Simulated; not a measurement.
Output of an unnamed-code run (abridged):

```
WARN the atoms were moved onto the symmetric positions of the space group found under crystal.symmetry.tolerance 1.0e-5 (fractional …
WARN dft: RAYON_NUM_THREADS=1 ignored (pool sized by the plan → 1); use --threads N
Pseudopotentials: kind: paw
Pseudopotential: Zn, paw, valence charge 12
Pseudopotential: S, paw, valence charge 6
Crystal: 28 atoms, lattice volume = 558.406 Å³
Basis set: ecut = 420 eV, 10875 PW (Γ), exchange–correlation on 54×54×600 points (8 copies of the dense FFT grid, shifted against one another)
Bands: 154, of which v1, the nominal top of the filled ones, is band 126 counted from 1 (125 counted from 0)
Symmetry: 12 space group operations
Space group: P63mc (ITA 186), of the structure as read, at distance tolerance 8.2e-5 Å
k-points: 5 of 25
PAW frozen core: Zn, regenerated for the run's functional, and the local potential with it
PAW frozen core: S, regenerated for the run's functional, and the local potential with it
Initial density: superposition of atomic densities (chi_scale 0.1, normalization cell, long waves kept (reshape's long-wave potential 0.00 eV rms))
Initial wavefunctions: pseudopotential atomic-orbital guess
Eigensolver: davidson
Functional: x = revpbe(κ = 1.245, μ = 0.2195149727645171), c = pbe(β = 0.06672455060314922)
SCF iter   1: F=—  HF=-59208.267349 eV  |F-HF|=—  |Δ(HF+E_count)|=         —  Δρ=4.32e-2  dr2=6.30e0  ethr=3.10e-3  ⟨swp⟩=4.8  Hψ=3120  notcnv=0  defer=109
all-band conjugate gradients solve this SCF's bands
preconditioner: auto → Resta (q_TF=auto, 2.389 Å⁻¹)
SCF iter   2: F=—  HF=-59207.060890 eV  |F-HF|=—  |Δ(HF+E_count)|=    1.21e0  Δρ=1.67e-2  dr2=1.35e0  ethr=2.50e-3  ⟨swp⟩=2.0  Hψ=1469  notcnv=0  defer=116
SCF iter   3: F=—  HF=-59206.951150 eV  |F-HF|=—  |Δ(HF+E_count)|=   1.10e-1  Δρ=1.14e-2  dr2=4.77e-1  ethr=5.35e-4  ⟨swp⟩=2.0  Hψ=1237  notcnv=0  defer=126
SCF iter   4: F=—  HF=-59206.917424 eV  |F-HF|=—  |Δ(HF+E_count)|=   3.37e-2  Δρ=3.30e-3  dr2=4.31e-2  ethr=1.89e-4  ⟨swp⟩=2.0  Hψ=1461  notcnv=0  defer=129
SCF iter   5: F=—  HF=-59206.960375 eV  |F-HF|=—  |Δ(HF+E_count)|=   4.30e-2  Δρ=5.51e-4  dr2=2.24e-3  ethr=1.71e-5  ⟨swp⟩=3.0  Hψ=1314  notcnv=0  defer=130
SCF iter   6: F=—  HF=-59206.966538 eV  |F-HF|=—  |Δ(HF+E_count)|=   6.16e-3  Δρ=3.03e-4  dr2=6.02e-4  ethr=8.88e-7  ⟨swp⟩=2.0  Hψ=1289  notcnv=0  defer=130
SCF iter   7: F=—  HF=-59206.968017 eV  |F-HF|=—  |Δ(HF+E_count)|=   1.48e-3  Δρ=1.15e-4  dr2=3.24e-5  ethr=2.39e-7  ⟨swp⟩=2.0  Hψ=1303  notcnv=0  defer=130
SCF iter   8: F=—  HF=-59206.967913 eV  |F-HF|=—  |Δ(HF+E_count)|=   1.04e-4  Δρ=1.01e-4  dr2=2.77e-5  ethr=1.28e-8  ⟨swp⟩=2.0  Hψ=1335  notcnv=0  defer=122
SCF iter   9: F=—  HF=-59206.967903 eV  |F-HF|=—  |Δ(HF+E_count)|=   9.56e-6  Δρ=1.59e-5  dr2=1.07e-6  ethr=1.10e-8  ⟨swp⟩=2.0  Hψ=1223  notcnv=0  defer=122
SCF iter  10: F=—  HF=-59206.967906 eV  |F-HF|=—  |Δ(HF+E_count)|=   3.01e-6  Δρ=4.44e-6  dr2=1.45e-7  ethr=4.24e-10  ⟨swp⟩=2.0  Hψ=1275  notcnv=0  defer=125
SCF iter  11: F=-59206.967907 eV  HF=-59206.967907 eV  |F-HF|=1.55e-8  |Δ(HF+E_count)|=   6.63e-7  Δρ=2.25e-6  dr2=2.48e-8  ethr=3.97e-11  ⟨swp⟩=21.4  Hψ=6115  notcnv=0
SCF 1 converged in 11 iterations: F = -59206.967907 eV  dr2 = 2.48e-8
SCF converged after 11 iterations
Free energy (F): -59206.967907 eV
Harris-Foulkes:  -59206.967907 eV  (|F-HF|=1.55e-8)
Internal energy: -59206.967907 eV  (E = F + TS)
E sigma→0 (E₀):  -59206.967907 eV
Fermi energy:    5.721262 eV
--- Per-component energies (eV) ---
  E_band       = 68.139109
  E_kinetic    = 3539.803172
  E_local      = -31854.934646  (includes V_loc(G=0)·N_el)
  E_nonlocal   = 11966.297589
  E_hartree    = 12148.639031
  E_xc         = -2345.068941
  E_vxc        = -1867.898710  (∫ρ·V_xc dr)
  E_paw        = -35179.840003  (= ΣΔE_a)
  E_vpaw       = -6012.421381  (= ΣTr[D̂ρ^β])
  E_aug_tail   = -0.003596  (compensation charges beyond the density's cutoff)
  E_ewald      = -17480.678657
  E_core_change = -1.181856  (= ΣΔE_core)
  E_smearing   = -0.000000  (= −TS)
  E_closure    = -0.000000  (closes the sum)
  Σ components = -59206.967907   (vs F -59206.967907, Δ=0.00e0)
--- Forces (eV/Å), atoms counted from 1 ---
  atom   1  Zn    -0.00000000     0.00000000     0.00365618
  atom   2  Zn     0.00000000    -0.00000000     0.00365618
  atom   3  Zn     0.00000000    -0.00000000    -0.00274688
  atom   4  Zn    -0.00000000     0.00000000    -0.00274688
  atom   5  Zn     0.00000000    -0.00000000     0.02151711
  atom   6  Zn    -0.00000000     0.00000000     0.02151711
   [... 17 lines left out ...]
  atom  24  S      0.00000000    -0.00000000     0.00703877
  atom  25  S      0.00000000    -0.00000000     0.00247123
  atom  26  S     -0.00000000     0.00000000     0.00247123
  atom  27  S      0.00000000    -0.00000000    -0.00086919
  atom  28  S     -0.00000000     0.00000000    -0.00086919
  max |Σ_I F_I| component: 1.75e-5 eV/Å
--- Stress (GPa, compression-positive) ---
        2.751609       0.000000       0.000000
       -0.000000       2.751609       0.000000
        0.000000       0.000000       2.579810
  P = ⅓ Tr σ = 2.6943 GPa (26.943 kbar)
  The stress holds the Pulay correction. Without it, at fixed plane waves, as pw.x and ABINIT print it: P = 2.6049 GPa
--- Band table (eV; the first three rows and the last of 5) ---
  k-point 0: bands = ["-7.3450", "-7.3078", "-7.3059", "-7.2011", "-7.1925", "-7.0315", "-7.0274", "-6.8327", "-6.8278", "-6.6393", "-6.6333", "-6.4934", "-6.4918", "-6.4391", "-0.5554", "-0.5538", "-0.5531", "-0.5524", "-0.5500", "-0.5500", [...]
  k-point 1: bands = ["-7.0936", "-7.0606", "-7.0584", "-6.9659", "-6.9572", "-6.8159", "-6.8119", "-6.6428", "-6.6378", "-6.4770", "-6.4708", "-6.3531", "-6.3517", "-6.3076", "-0.5824", "-0.5800", "-0.5647", "-0.5584", "-0.5399", "-0.5324", [...]
  k-point 2: bands = ["-6.5693", "-6.5509", "-6.5473", "-6.4961", "-6.4876", "-6.4092", "-6.4061", "-6.3143", "-6.3097", "-6.2265", "-6.2202", "-6.1611", "-6.1603", "-6.1380", "-0.5732", "-0.5636", "-0.5572", "-0.5302", "-0.5251", "-0.4930", [...]
  k-point 4: bands = ["-6.3370", "-6.3300", "-6.3255", "-6.3056", "-6.2976", "-6.2645", "-6.2621", "-6.2217", "-6.2179", "-6.1825", "-6.1760", "-6.1513", "-6.1497", "-6.1402", "-0.4919", "-0.4858", "-0.4769", "-0.4609", "-0.4523", "-0.4398", [...]
```

The structure:

```xyz
28
Lattice="3.8330 0.0000 0.0000 -1.9165 3.3195 0.0000 0.0000 0.0000 43.8878" Properties=species:S:1:pos:R:3 pbc="T T T"
Zn     1.9165     1.1065     3.1380
Zn     0.0000     2.2130    25.0819
Zn     0.0000     0.0000    28.2155
Zn     0.0000     0.0000     6.2716
Zn     0.0000     2.2130    34.4827
Zn     1.9165     1.1065    12.5388
Zn     0.0000     0.0000    15.6767
Zn     0.0000     0.0000    37.6206
Zn     1.9165     1.1065    40.7542
Zn     0.0000     2.2130    18.8103
Zn     0.0000     2.2130     9.4052
Zn     1.9165     1.1065    31.3491
Zn     0.0000     2.2130     0.0000
Zn     1.9165     1.1065    21.9439
S      0.0000     2.2130    21.1539
S      1.9165     1.1065    43.0978
S      0.0000     2.2130     2.3524
S      1.9165     1.1065    24.2963
S      1.9165     1.1065    14.8911
S      0.0000     2.2130    36.8350
S      0.0000     0.0000    18.0247
S      0.0000     0.0000    39.9686
S      1.9165     1.1065    33.6971
S      0.0000     2.2130    11.7532
S      0.0000     0.0000     8.6196
S      0.0000     0.0000    30.5635
S      1.9165     1.1065     5.4860
S      0.0000     2.2130    27.4299
```

Problem. What input produced this log?

Solution. Other spellings and defaults could give the same log, and not every line can be read from it. The input that was run (DFT, revPBE, plane waves, PAW files made with PBE):

Unnamed-code input:
```yaml
crystal:
  lattice:
    - [3.832990, 0.000000, 0.000000]
    - [-1.916495, 3.319466, 0.000000]
    - [0.000000, 0.000000, 43.887821]
  atoms:
    - { symbol: Zn, position: [0.666667, 0.333333, 0.071500] }
    - { symbol: Zn, position: [0.333333, 0.666667, 0.571500] }
    - { symbol: Zn, position: [0.000000, 0.000000, 0.642900] }
    - { symbol: Zn, position: [0.000000, 0.000000, 0.142900] }
    - { symbol: Zn, position: [0.333333, 0.666667, 0.785700] }
    - { symbol: Zn, position: [0.666667, 0.333333, 0.285700] }
    - { symbol: Zn, position: [0.000000, 0.000000, 0.357200] }
    - { symbol: Zn, position: [0.000000, 0.000000, 0.857200] }
    - { symbol: Zn, position: [0.666667, 0.333333, 0.928600] }
    - { symbol: Zn, position: [0.333333, 0.666667, 0.428600] }
    - { symbol: Zn, position: [0.333333, 0.666667, 0.214300] }
    - { symbol: Zn, position: [0.666667, 0.333333, 0.714300] }
    - { symbol: Zn, position: [0.333333, 0.666667, 0.000000] }
    - { symbol: Zn, position: [0.666667, 0.333333, 0.500000] }
    - { symbol: S, position: [0.333333, 0.666667, 0.482000] }
    - { symbol: S, position: [0.666667, 0.333333, 0.982000] }
    - { symbol: S, position: [0.333333, 0.666667, 0.053600] }
    - { symbol: S, position: [0.666667, 0.333333, 0.553600] }
    - { symbol: S, position: [0.666667, 0.333333, 0.339300] }
    - { symbol: S, position: [0.333333, 0.666667, 0.839300] }
    - { symbol: S, position: [0.000000, 0.000000, 0.410700] }
    - { symbol: S, position: [0.000000, 0.000000, 0.910700] }
    - { symbol: S, position: [0.666667, 0.333333, 0.767800] }
    - { symbol: S, position: [0.333333, 0.666667, 0.267800] }
    - { symbol: S, position: [0.000000, 0.000000, 0.196400] }
    - { symbol: S, position: [0.000000, 0.000000, 0.696400] }
    - { symbol: S, position: [0.666667, 0.333333, 0.125000] }
    - { symbol: S, position: [0.333333, 0.666667, 0.625000] }
basis:
  ecutwfc: 420.0 eV
kpoints:
  mp_grid: { grid: [5, 5, 1] }
hamiltonian:
  xc: revpbe
  pseudopotentials: { paw: { folder: ./paw }, kind: paw }
scf:
  occupations: { method: fixed }
output:
  forces: true
  eigenvalues: true
  stress: true
```

The starting cell comes from a database of computed structures (which also holds hypothetical and non-ambient phases and stackings), without a prior relaxation at this level. Its lattice was rescaled by a random factor within 2.5 % of one. The unnamed code's pressure includes its estimate of the finite-basis (Pulay) stress.

The unnamed code is a first-principles code.
